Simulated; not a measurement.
Band offsets of GaN less AlN at a (001) junction, both in the zinc blende type (AlN and GaN held in this type, which need not be the stable form) on the lattice of GaN strained by -1 %, plain interfaces, from a 6/6 superlattice relaxed at PBE. Every level ran on that geometry; hybrids on coarser meshes.

Methods: PBE (plane waves to 420 eV, PAW); r2SCAN (plane waves to 500 eV, PAW); HSE06 (plane waves to 420 eV, PAW); HSE06 with spin-orbit coupling (plane waves to 420 eV, PAW). Geometries and values that name no level are of the first. Values not marked SOC have no spin–orbit coupling; PBE gaps are too small against experiment. Its k-point mesh 8×8×1, Fermi–Dirac width 0.01 eV. HSE06 ran on meshes of its own (6×6×5, 6×6×4, 5×5×1, 5×5×4); its edges and gaps are taken over the mesh and over extra points off it, mostly where PBE has its edges.

```json
[
 {"level": "PBE", "valence offset (eV)": "+0.62", "conduction offset (eV)": "-0.87", "alignment": "type I"},
 {"level": "r2SCAN", "valence offset (eV)": "+0.67", "conduction offset (eV)": "-1.01", "alignment": "type I"},
 {"level": "HSE06 edges, PBE line-up", "valence offset (eV)": "…", "conduction offset (eV)": "…", "alignment": "…"},
 {"level": "HSE06", "valence offset (eV)": "…", "conduction offset (eV)": "…", "alignment": "–"},
 {"level": "HSE06+SOC", "valence offset (eV)": "…", "conduction offset (eV)": "…", "alignment": "…"}
]
```

Q: Fill in the missing entries.

A: 
- HSE06 edges, PBE line-up, valence offset (eV): +0.72
- HSE06 edges, PBE line-up, conduction offset (eV): -0.75
- HSE06 edges, PBE line-up, alignment: type I
- HSE06, valence offset (eV): +0.68
- HSE06, conduction offset (eV): -0.79
- HSE06+SOC, valence offset (eV): +0.68
- HSE06+SOC, conduction offset (eV): -0.79
- HSE06+SOC, alignment: type I

Against the last row, PBE's valence offset differs by -0.06 eV and its conduction offset by -0.08 eV (PBE less that row).
